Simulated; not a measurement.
Terminations of the (210) face of 3C silicon carbide against the chemical potential of C. Δμ(C) runs from -0.41 eV (Si-rich) to 0 (C-rich), a span set by the bulk's formation energy; reservoirs: graphite, silicon. Values are surface energies in J/m², without vibrational terms, of slabs relaxed in the 1×1 surface cell; reconstructions that need a larger cell were not tried and could lower them. Labels give the top and bottom planes; other terminations than these are not in the comparison.

Calculation: PBE (plane waves to 420 eV, PAW).

```csv
Δμ(C) (eV),C / C (excess 1 C),Si / Si (excess 1 Si)
-0.41,4.82,2.70
-0.33,4.79,2.73
-0.24,4.76,2.76
-0.16,4.73,2.79
-0.08,4.70,2.82
0.00,4.67,2.85
```
